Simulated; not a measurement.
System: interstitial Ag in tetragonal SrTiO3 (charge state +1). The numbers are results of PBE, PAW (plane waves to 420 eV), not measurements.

Settings: 80 host sites, the relaxed PBE lattice, one k-point at (0.250, 0.250, 0.250), smearing 0.01 eV, spin-restricted, no image-charge correction. Static, classical nuclei. The charge state is imposed; whether it is stable for some Fermi level was not computed. Sites that were not tried may lie lower.

Barriers: single points on a 2×2×2 k-point mesh shifted by half a step at the bands' geometries.

The step: a concerted move, in which Ag travels most; the atom moves 2.78 Å along (-0.22, 0.31, 0.23) of the unit cell; the moving atom starts with neighbours O at 2.18, 2 O at 2.22, O at 2.31; 2 Sr at 2.59; Ti at 2.82 Å and ends with O at 2.09, O at 2.18, O at 2.27, O at 2.34; Sr at 2.50, Sr at 2.54; Ti at 2.66, Ti at 2.71 Å.

Question: Predict the migration barrier of this step from PBE, PAW.

Answer: 1.26 eV forward and 0.73 eV backward. At the saddle the moving atom has neighbours O at 2.04, 2 O at 2.32, O at 2.47, O at 2.60; Sr at 2.40; Ti at 2.55 Å. The check of the saddle point's order was inconclusive.
